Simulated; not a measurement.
SrO under load (space group I4/mmm), PBE, rigid bands run with an electronic-structure code. Condition of this run: uniaxial stress along [001] of -5.4 GPa (compression positive) (the target of the relaxation). Band gap 3.22 eV, N_c = 2.33e19 cm⁻³ and N_v = 1.96e20 cm⁻³ at 300 K, conductivity masses along y (a = (0.00, 2.54, 2.67) Å; b = (2.54, 0.00, 2.67) Å; c = (2.54, 2.54, 0.00) Å) of 0.595 mₑ (electrons) and 0.859 mₑ (holes). Take k_BT = 0.02585 eV.

A film of it is 3 nm thick, with its normal along the direction named. Estimate the confinement energies in an infinite well.

ħ²π²/(2m t²) = 0.376 eV·nm²/(m/mₑ × t²) gives 70.2 meV for electrons and 48.6 meV for holes, so the gap would widen to about 3.34 eV. Finite barriers and nonparabolic bands lower this, and with several valleys or bands the heaviest mass along the normal sets the lowest level, not this average.

Find the intrinsic carrier density and the intrinsic Fermi level.

n_i = √(N_c N_v) exp(−E_g/2k_BT) = 6.76e19 × exp(−62.28) = 6.1e-8 cm⁻³. The level lies (k_BT/2) ln(N_v/N_c) = 28 meV from mid-gap (positive towards the conduction band). Each 0.1 eV added to the gap lowers n_i by a factor of 6.9.

What thermal injection velocity √(2k_BT/πm) limits a ballistic channel along the direction named?

6.97e6 cm/s for electrons and 5.80e6 cm/s for holes, a ratio of √(m_h/m_e) = 1.20, for dilute carriers.

Rigid bands with the computed gap; masses take one relaxation time for all states. Spin-orbit coupling is left out; where it splits the top of the valence band, N_v and the p-type Seebeck coefficient come out somewhat high without it. Geometry: cell and atoms relaxed with PBEsol.
